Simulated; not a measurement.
Worked calculations on one periodic cell of amorphous indium oxide (In20O30): In20O30, 50 atoms, volume 715.3 Å³, made by a melt-quench on the CHGNet potential and relaxed with DFT. O atoms were pushed apart under 1.9 Å during the dynamics, to hinder bonds among them. It is a model cell: composition and starting density were chosen by hand, and all elements were melted together. The numbers are results of PBE, scalar-relativistic without spin-orbit coupling (plane waves to 420 eV, PAW), not measurements. Sampling: a 2×2×2 Γ-centred mesh; Fermi-Dirac width 0.02 eV; no spin polarisation. Its volume was relaxed, its shape was free, and it stands at a mean pressure of 0.0 GPa with stress components up to 0.2 GPa; the relaxation ran on the zone centre alone. Its density went from a set 6.03 to 6.44 g/cm³. The cell is small and was quenched far faster than a real film, so it is one sample of the glass.

Total energies at the same level (extrapolated to zero smearing): the glass cell -128974.897 eV at 0.0 GPa; bixbyite In2O3, relaxed, -103187.0079 eV for 40 atoms.

### Question
How much energy would crystallisation to that phase release at 0 K?

### Answer
Per atom: -128974.897/50 − (-103187.0079/40) = -2579.4979 − (-2579.6752) = +0.1773 eV. A formula unit has 5 atoms, so this is 5 × 0.1773 = 0.887 eV, or 86 kJ/mol (1 eV = 96.485 kJ/mol). A slowly cooled glass would probably lie lower in energy and release less, but one small cell at the PBE level sets no strict bound; no measured value is set beside it.

### Question
Count formal charges (In +3, O -2). What does the count lead one to expect at the Fermi level, and what does the calculation give?

### Answer
20 × (+3) + 30 × (-2) = 0. The charges balance, so the anion-derived valence states can be full and a gap can open. On this mesh the highest filled and lowest empty level lie 0.41 eV apart, the PBE gap of this cell. PBE usually puts the gaps of such oxides too low.
